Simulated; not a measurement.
KF, response to strain

Take KF in the rock salt structure (space group Fm-3m, No. 225; a = 5.3068 Å) as the base.

Strains are applied to the cell and any free atomic positions relax.

Calculations: PBEsol (plane waves to 420 eV, PAW, without spin-orbit coupling).

Notes on the quantities. energy relative to the base: free energy F.

```tsv
isotropic strain (%)	energy relative to the base (meV/atom)
-2.5	11.9
-1.5	4.2
-0.5	0.4
0	0.0
1	1.7
1.5	3.8
2	6.5
2.5	?
3	14.0
```

**Question.** Fit ΔE = Aε² + Bε³ (ε in %) to the rows shown and predict the withheld row.

**Answer.** Least squares on the printed values gives A = 1.75 and B = -0.064 meV/atom (largest residual 0.1 meV/atom); this predicts 9.9 meV/atom, and the run gives 9.9 meV/atom, in agreement.

No phonon test of stability was made.

The program is a first-principles code.
